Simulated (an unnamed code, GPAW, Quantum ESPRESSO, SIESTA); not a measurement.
**One structure in several programs: HgSe (F-43m, 2 atoms in the cell)**

Self-consistent single point.

```
CELL_PARAMETERS angstrom
      0.00000     2.99106     2.99106
      2.99106     0.00000     2.99106
      2.99106     2.99106     0.00000
ATOMIC_POSITIONS crystal
  Hg 0.00000 0.00000 0.00000
  Se 0.25000 0.25000 0.25000
```

Shared settings, as the unnamed code writes them: kpoints.mp_grid.grid = 5 5 5; scf.occupations.method = fermi_dirac; scf.occupations.width = 0.02 eV. Potentials and cutoffs stand in the table.

```tsv
code	model	pressure (GPa)	cutoff
SIESTA	GGA PBE, numerical atomic orbitals DZP, PseudoDojo PBE standard norm-conserving potentials (rewritten from UPF to PSML)	9.87	grid 400 Ry
Quantum ESPRESSO	PBE, GBRV 1.5 ultrasoft (PBE) pseudopotentials	8.53	40 Ry
unnamed code	PBE, default PAW files	8.28	default
GPAW	PBE, GPAW PAW datasets PBE (gpaw-data 1.0.1)	8.80	600 eV
```

No clean gap comes from SIESTA, Quantum ESPRESSO, the unnamed code and GPAW: levels at the Fermi energy touch, overlap or are partly filled at this smearing.

On the unnamed code's run: spin-orbit coupling is off.

The spread over the programs that give each value: pressure within 1.59 GPa.

SIESTA uses small atom-centred bases, whose incompleteness enters pressures, forces and empty levels differently from a plane-wave cutoff. The unnamed code's pressure is given at a fixed set of plane waves, as the other plane-wave codes print theirs; with its correction for the finite basis it is 8.32 GPa. In the pressure, SIESTA (by 1.34) lies more than 1 GPa from the median of the plane-wave programs.

On the base mesh (8 8 8) the same programs gave: the unnamed code pressure 8.14 GPa; Quantum ESPRESSO pressure 8.40 GPa; GPAW pressure 8.63 GPa; SIESTA pressure 9.76 GPa.

The starting cell has typed, rounded lattice constants, without a prior relaxation at this level. Its lattice was rescaled by a random factor within 2.5 % of one.

Left out of this page: ABINIT (with a known weakness of the program); CP2K (on another mesh); Elk (not drawn, or without a comparable value).

Keys are those of the unnamed code.
